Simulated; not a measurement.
Results of PBEsol (plane waves, PAW) for BeBr2 (Ibam, No. 72).

Numerical settings: plane-wave cutoff 500 eV, 10×10×10 k mesh, gaussian smearing 0.02 eV, scalar-relativistic PAW data made under PBE.

Cell (relaxed at this level):

```xyz
6
Lattice="-2.9515 5.3916 2.7574 2.9515 -5.3916 2.7574 2.9515 5.3916 -2.7574" Properties=species:S:1:pos:R:3 pbc="T T T"
Be     0.0000     0.0000     1.3787
Be     0.0000     0.0000     4.1360
Br     1.1965     1.1958     0.0000
Br     1.7550     4.1957     2.7574
Br     1.1965    -1.1958     2.7574
Br     1.7550     6.5874     0.0000
```

Problem. Predict the band gap.

Solution. 
- band gap = 5.17 eV (on the SCF k mesh)

Note: the volume lies 9 % above that of the published cell; the cell consists of chains of edge-sharing BeBr4 tetrahedra held together by weak forces and the level no dispersion term, so their spacing and the moduli can rest on weak binding.

Spin–orbit coupling is not included.

Computed values are for the static lattice.

Computing time: around 8 core-minutes (rough).

The program is a first-principles code.
